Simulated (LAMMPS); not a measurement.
System: a melt of Al (fcc) with 90 % of Al sites Cu, 2048 atoms, cooled from 1840 K to 300 K at 1e+13 K/s, at zero pressure.

Model: classical MD, pair style eam/alloy, file AlCu.eam.alloy; code LAMMPS.

| frequency (THz) | spectral density (1/THz), total | spectral density (1/THz), Al | spectral density (1/THz), Cu |
|---|---|---|---|
| 0.06150 | 0.0146 | 0.0006 | 0.0140 |
| 0.3065 | 0.0165 | 0.0006 | 0.0159 |
| 0.5520 | 0.0217 | 0.0008 | 0.0209 |
| 0.7975 | 0.0299 | 0.0012 | 0.0288 |
| 1.043 | 0.0405 | 0.0016 | 0.0389 |
| 1.288 | 0.0530 | 0.0020 | 0.0510 |
| 1.534 | 0.0653 | 0.0023 | 0.0630 |
| 1.779 | 0.0769 | 0.0026 | 0.0743 |
| 2.024 | 0.0917 | 0.0029 | 0.0888 |
| 2.270 | 0.1109 | 0.0033 | 0.1076 |
| 2.516 | 0.1282 | 0.0036 | 0.1246 |
| 2.760 | 0.1410 | 0.0041 | 0.1370 |
| 3.006 | 0.1547 | 0.0046 | 0.1501 |
| 3.252 | 0.1690 | 0.0049 | 0.1642 |
| 3.497 | 0.1767 | 0.0049 | 0.1718 |
| 3.742 | 0.1786 | 0.0050 | 0.1736 |
| 3.988 | 0.1812 | 0.0053 | 0.1759 |
| 4.233 | 0.1820 | 0.0055 | 0.1765 |
| 4.479 | 0.1768 | 0.0055 | 0.1713 |
| 4.723 | 0.1695 | 0.0053 | 0.1642 |
| 4.970 | 0.1630 | 0.0053 | 0.1577 |
| 5.214 | 0.1552 | 0.0056 | 0.1497 |
| 5.460 | 0.1489 | 0.0058 | 0.1430 |
| 5.706 | 0.1463 | 0.0060 | 0.1403 |
| 5.950 | 0.1437 | 0.0063 | 0.1374 |
| 6.197 | 0.1401 | 0.0066 | 0.1336 |
| 6.441 | 0.1366 | 0.0065 | 0.1302 |
| 6.687 | 0.1289 | 0.0065 | 0.1224 |
| 6.933 | 0.1135 | 0.0076 | 0.1059 |
| 7.178 | 0.0932 | 0.0095 | 0.0836 |
| 7.423 | 0.0728 | 0.0114 | 0.0614 |
| 7.668 | 0.0567 | 0.0133 | 0.0434 |
| 7.914 | 0.0468 | 0.0156 | 0.0312 |
| 8.160 | 0.0417 | 0.0178 | 0.0239 |
| 8.404 | 0.0401 | 0.0204 | 0.0197 |
| 8.650 | 0.0412 | 0.0240 | 0.0173 |
| 8.896 | 0.0423 | 0.0269 | 0.0154 |
| 9.141 | 0.0401 | 0.0267 | 0.0135 |
| 9.386 | 0.0349 | 0.0237 | 0.0113 |
| 9.631 | 0.0287 | 0.0197 | 0.0090 |
| 9.877 | 0.0219 | 0.0150 | 0.0069 |
| 10.12 | 0.0156 | 0.0106 | 0.0050 |
| 10.37 | 0.0113 | 0.0077 | 0.0036 |
| 10.61 | 0.0085 | 0.0058 | 0.0027 |
| 10.86 | 0.0058 | 0.0037 | 0.0021 |
| 11.10 | 0.0037 | 0.0021 | 0.0017 |
| 11.35 | 0.0028 | 0.0014 | 0.0014 |
| 11.59 | 0.0023 | 0.0012 | 0.0011 |
| 11.84 | 0.0018 | 0.0009 | 0.0010 |
| 12.09 | 0.0015 | 0.0006 | 0.0008 |

Main features:
- state found: crystallised
- mean frequency of the velocity spectrum: 4.9 THz

Caution: the cell keeps the atom count and shape of the starting crystal, which eases freezing.
